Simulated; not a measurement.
**PbSe: response to strain**

Start from PbSe in the rock salt structure (space group Fm-3m, No. 225; a = 6.1016 Å). Axes: x, y, z lie along the cube axes.

Strains are applied to the cell and any free atomic positions relax; under biaxial strain the out-of-plane vector relaxes too.

Calculations: PBEsol (PAW; 420 eV plane waves; no spin-orbit coupling).

Candidates:
(a) biaxial strain −1.67 %, plane normal [111], relaxed out of plane
(b) biaxial strain −0.42 %, plane normal [111], relaxed out of plane
(c) biaxial strain −0.83 %, plane normal [111], relaxed out of plane
(d) biaxial strain −2.08 %, plane normal [111], relaxed out of plane

Notes on the quantities. energy relative to the base: free energy F.

Question: Order them by energy relative to the base, highest first.

Answer: (d) biaxial strain −2.08 %, plane normal [111], relaxed out of plane (+5.8 meV/atom), (a) biaxial strain −1.67 %, plane normal [111], relaxed out of plane (+3.7 meV/atom), (c) biaxial strain −0.83 %, plane normal [111], relaxed out of plane (+0.9 meV/atom), (b) biaxial strain −0.42 %, plane normal [111], relaxed out of plane (+0.2 meV/atom)

The mesh was chosen for an insulator and is coarse for the gapless case. Stability against distortions was not tested. All final runs are without spin polarisation.
